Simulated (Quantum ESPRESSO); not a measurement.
**Short convergence ladders for ZnSe (R3m, 2 atoms in the cell)**

```
CELL_PARAMETERS angstrom
      0.00000     2.82083     2.82083
      2.82083     0.00000     2.82083
      2.82083     2.82083     0.00000
ATOMIC_POSITIONS crystal
  Zn 0.00512 0.00512 0.00512
  Se 0.25000 0.25000 0.25000
```

Base method: LDA (PZ), GBRV 1.5 ultrasoft (LDA) pseudopotentials (plane waves; Quantum ESPRESSO).

Base settings: ecutwfc = 50 Ry; ecutrho = 250 Ry; occupations = smearing; smearing = fermi-dirac; degauss = 0.000734986 Ry; potentials = {Zn: zn_lda_v1.uspp.F.UPF, Se: se_lda_v1.uspp.F.UPF}; K_POINTS = automatic 6 6 6 0 0 0; conv_thr = 1e-10 Ry.

The count of work is k-points × plane waves × bands × iterations; it is no time. Core times come from one kind of shared machine, to one figure; runs under 30 s give none.

**The k-point mesh**

The second cell is the first with its lattice scaled by 0.98.

Only quantities that move along the ladder and can be compared are tabulated.

```tsv
K_POINTS	free energy less the last step's (meV/atom)	energy of the compressed cell less the first (meV/atom)	pressure (GPa)	gap on the mesh (eV)	count of work / last	core time / last (rough)
automatic 2 2 2 0 0 0	792.52	49.39	3.32	0.844	0.0077	–
automatic 4 4 4 0 0 0	38.63	0.13	-2.30	1.027	0.022	–
automatic 6 6 6 0 0 0	3.67	-2.83	-2.64	1.045	0.055	–
automatic 7 7 7 0 0 0	1.34	-3.01	-2.67	1.046	0.076	0.1
automatic 9 9 9 0 0 0	0.21	-3.07	-2.67	1.047	0.15	0.1
automatic 11 11 11 0 0 0	0.05	-3.09	-2.67	1.048	0.25	0.2
automatic 13 13 13 0 0 0	0.02	-3.08	-2.67	1.048	0.40	0.4
automatic 16 16 16 0 0 0	0.00	-3.06	-2.67	1.048	0.72	0.6
automatic 18 18 18 0 0 0	0.00	-3.07	-2.67	1.048	1.0	1
```

Coarsest K_POINTS that holds the pressure within 0.2 GPa of the last step, with all finer ones: automatic 6 6 6 0 0 0, at 0.055 of the last step's count of work; the step before is off by 0.37 GPa.

Coarsest K_POINTS that holds the free energy within 5 meV/atom of the last step, with all finer ones: automatic 6 6 6 0 0 0, at 0.055 of the last step's count of work; the step before is off by 39 meV/atom.

The energy difference between the two cells stays within 1 meV/atom of the last step's from automatic 6 6 6 0 0 0 on, the total only from automatic 9 9 9 0 0 0 on: much of the error is common to both cells and cancels.

**The width of Fermi-Dirac smearing**

The mesh stays at the base's, so the ladder's end is converged at best in this setting alone.

Only quantities that move along the ladder and can be compared are tabulated.

| degauss | free energy less the last step's (meV/atom) | pressure (GPa) | largest difference of a force vector from the last step's (eV/Å) |
|---|---|---|---|
| 0.073499 Ry | -265.23 | 0.52 | 0.029 |
| 0.036749 Ry | -18.13 | -2.24 | 0.005 |
| 0.0147 Ry | -0.39 | -2.61 | 0.000 |
| 0.0073499 Ry | -0.01 | -2.64 | 0.000 |
| 0.00147 Ry | 0.00 | -2.64 | 0.000 |

Widest degauss that holds the forces within 0.02 eV/Å of the last step, with all finer ones: 0.036749 Ry; the step before is off by 0.029 eV/Å.

Widest degauss that holds the pressure within 0.05 GPa of the last step, with all finer ones: 0.0147 Ry; the step before is off by 0.40 GPa.

Widest degauss that holds the free energy within 1 meV/atom of the last step, with all finer ones: 0.0147 Ry; the step before is off by 18 meV/atom.

On the base run: the starting cell has typed, rounded lattice constants, without a prior relaxation at this level. Its lattice was rescaled by up to half a per cent. One atom was moved a little off its site on purpose.
